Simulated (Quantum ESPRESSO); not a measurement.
# A self-consistent single point of Li3Sb (Fm-3m, 4 atoms in the cell) with Quantum ESPRESSO

Method of the run: PBEsol, SSSP 1.1.2 efficiency (PBE) pseudopotentials (plane waves; Quantum ESPRESSO 7.5).

Input as run:

```fortran
&CONTROL
 calculation = 'scf',
 outdir = './out',
 pseudo_dir = './',
 tprnfor = .true.,
 tstress = .true.,
/
&SYSTEM
 ibrav = 2,
 celldm(1) = 12.5669999822,
 nat = 4,
 ntyp = 2,
 ecutwfc = 40,
 ecutrho = 320,
 occupations = 'smearing',
 smearing = 'marzari-vanderbilt',
 degauss = 0.0147,
 input_dft = 'pbesol',
/
&ELECTRONS
 conv_thr = 1.0d-10,
/
ATOMIC_SPECIES
Li     6.9400  li_pbe_v1.4.uspp.F.UPF
Sb   121.7600  sb_pbe_v1.4.uspp.F.UPF
ATOMIC_POSITIONS {crystal}
Li    0.5000000000    0.5000000000    0.5000000000
Li    0.2500000000    0.2500000000    0.2500000000
Li    0.7500000000    0.7500000000    0.7500000000
Sb    0.0000000000    0.0000000000    0.0000000000
K_POINTS {automatic}
6 6 6  1 1 1
```

Output (repeated stretches shortened):

```
     G-vector sticks info
     --------------------
     sticks:   dense  smooth     PW     G-vecs:    dense   smooth      PW
     Sum        1735     859    265                47855    16889    2891

     bravais-lattice index     =            2
     lattice parameter (alat)  =      12.5670  a.u.
     unit-cell volume          =     496.1750 (a.u.)^3
     number of atoms/cell      =            4
     number of atomic types    =            2
     number of electrons       =        24.00
     number of Kohn-Sham states=           16
     kinetic-energy cutoff     =      40.0000  Ry
     charge density cutoff     =     320.0000  Ry
     scf convergence threshold =      1.0E-10
     mixing beta               =       0.7000
     number of iterations used =            8  plain     mixing
     Exchange-correlation= PBESOL
                           (   1   4  10   8   0   0   0)

     crystal axes: (cart. coord. in units of alat)
               a(1) = (  -0.500000   0.000000   0.500000 )
               a(2) = (   0.000000   0.500000   0.500000 )
               a(3) = (  -0.500000   0.500000   0.000000 )

     reciprocal axes: (cart. coord. in units 2 pi/alat)
               b(1) = ( -1.000000 -1.000000  1.000000 )
               b(2) = (  1.000000  1.000000  1.000000 )
               b(3) = ( -1.000000  1.000000 -1.000000 )

     ./li_pbe_v1.4.uspp.F.UPF
     Pseudo is Ultrasoft, Zval =  3.0
     Using radial grid of  751 points,  5 beta functions with:
     Q(r) pseudized with 10 coefficients,  rinner =    1.150   1.150   1.150

     ./sb_pbe_v1.4.uspp.F.UPF
     Pseudo is Ultrasoft + core correction, Zval = 15.0
     Using radial grid of  891 points,  6 beta functions with:
     Q(r) pseudized with  8 coefficients,  rinner =    1.350   1.350   1.350
                                                       1.350   1.350

     atomic species   valence    mass     pseudopotential
     Li                3.00     6.94000     Li( 1.00)
     Sb               15.00   121.76000     Sb( 1.00)

     48 Sym. Ops., with inversion, found

   Cartesian axes

     site n.     atom                  positions (alat units)
         1        Li     tau(   1) = (  -0.5000000   0.5000000   0.5000000  )
         2        Li     tau(   2) = (  -0.2500000   0.2500000   0.2500000  )
         3        Li     tau(   3) = (  -0.7500000   0.7500000   0.7500000  )
         4        Sb     tau(   4) = (   0.0000000   0.0000000   0.0000000  )

     number of k points=    28  Marzari-Vanderbilt smearing, width (Ry)=  0.0147
                       cart. coord. in units 2pi/alat
        k(    1) = (  -0.0833333   0.0833333   0.0833333), wk =   0.0185185
        k(    2) = (  -0.2500000   0.2500000  -0.0833333), wk =   0.0555556
        k(    3) = (  -0.4166667   0.4166667  -0.2500000), wk =   0.0555556
   [... 25 lines left out ...]

     Dense  grid:    47855 G-vectors     FFT dimensions: (  54,  54,  54)

     Smooth grid:    16889 G-vectors     FFT dimensions: (  36,  36,  36)

     Initial potential from superposition of free atoms

     starting charge      21.6478, renormalised to      24.0000

     Self-consistent Calculation

     iteration #  1     ecut=    40.00 Ry     beta= 0.70
     Davidson diagonalization with overlap
     ethr =  1.00E-02,  avg # of iterations =  2.9

     total energy              =    -226.33326521 Ry
     estimated scf accuracy    <       3.70764295 Ry

     iteration #  2     ecut=    40.00 Ry     beta= 0.70
     Davidson diagonalization with overlap
     ethr =  1.00E-02,  avg # of iterations =  2.0

     total energy              =    -227.60140511 Ry
     estimated scf accuracy    <       1.27888482 Ry

     iteration #  3     ecut=    40.00 Ry     beta= 0.70
     Davidson diagonalization with overlap
     ethr =  5.33E-03,  avg # of iterations =  2.0

     WARNING: integrated charge=    24.00019037, expected=    24.00000000

     total energy              =    -227.88113286 Ry
     estimated scf accuracy    <       0.00711081 Ry

   [... 6 blocks of this kind left out ...]

     iteration # 10     ecut=    40.00 Ry     beta= 0.70
     Davidson diagonalization with overlap
     ethr =  1.67E-11,  avg # of iterations =  6.0

     WARNING: integrated charge=    24.00020659, expected=    24.00000000

     total energy              =    -227.88666735 Ry
     estimated scf accuracy    <          6.8E-10 Ry

     iteration # 11     ecut=    40.00 Ry     beta= 0.70
     Davidson diagonalization with overlap
     ethr =  2.83E-12,  avg # of iterations =  2.1

     End of self-consistent calculation

          k =-0.0833 0.0833 0.0833 (  2100 PWs)   bands (ev):

   -41.2699 -40.4003 -40.3930 -22.6820 -22.6820 -22.6820 -22.6717 -22.6717
    -4.0629   4.5518   5.0096   5.0096   7.2835   8.1929   8.1929   8.3906

          k =-0.2500 0.2500-0.0833 (  2111 PWs)   bands (ev):

   -41.2698 -40.3996 -40.3936 -22.6817 -22.6817 -22.6815 -22.6718 -22.6716
    -3.8942   3.3019   4.2984   4.9942   7.5155   8.2518   8.6035   8.9063

   [... 26 blocks of this kind left out ...]

     the Fermi energy is     5.6125 ev

     WARNING: integrated charge=    24.00020653, expected=    24.00000000

!    total energy              =    -227.88666731 Ry
     estimated scf accuracy    <          8.3E-11 Ry
     smearing contrib. (-TS)   =       0.00000235 Ry
     internal energy E=F+TS    =    -227.88666966 Ry

     The total energy is F=E-TS. E is the sum of the following terms:
     one-electron contribution =    -126.46385781 Ry
     hartree contribution      =      67.30674688 Ry
     xc contribution           =     -53.64285819 Ry
     ewald contribution        =    -115.08670055 Ry

     convergence has been achieved in  11 iterations

     Forces acting on atoms (cartesian axes, Ry/au):

     atom    1 type  1   force =     0.00000000    0.00000000    0.00000000
   [... zero for the other atoms too ...]

     Total force =     0.000000     Total SCF correction =     0.000000

          total   stress  (Ry/bohr**3)                   (kbar)     P=      -21.38
  -0.00014532   0.00000000   0.00000000          -21.38        0.00        0.00
   0.00000000  -0.00014532  -0.00000000            0.00      -21.38       -0.00
   0.00000000  -0.00000000  -0.00014532            0.00       -0.00      -21.38

   JOB DONE.
```

The run converged in 11 iterations.

The starting cell comes from a database of published, mostly measured structures (it also holds non-ambient and calculated ones), without a prior relaxation at this level. Its lattice was rescaled by a random factor within 2.5 % of one.

Cost on one core of a shared machine: roughly 40 s.
